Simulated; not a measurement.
Take ZrS₂ in the CdI2 type structure (space group P-3m1, No. 164; a = 3.578 Å, c = 5.540 Å; layered, stacked along the Cartesian z axis) as the base. Axes: x lies along a and z along c of the hexagonal cell.

All numbers come from PBEsol-D3(BJ), scalar-relativistic without spin-orbit coupling.

One thing is altered: the cell is stretched by 1.00 % along z with no lateral relaxation, atoms relaxed at fixed cell.

Predict the stress tensor and what it implies for the stiffness.

Stress of the strained cell less that of the base (GPa, compression positive):
```
  -0.10    0.00    0.00
   0.00   -0.10    0.00
   0.00    0.00   -0.64
```

Then −Δσ_ii/ε with ε = 0.0100 gives relaxed-ion elastic constants: C33 ≈ 64 GPa.

Stability against distortions was not tested.
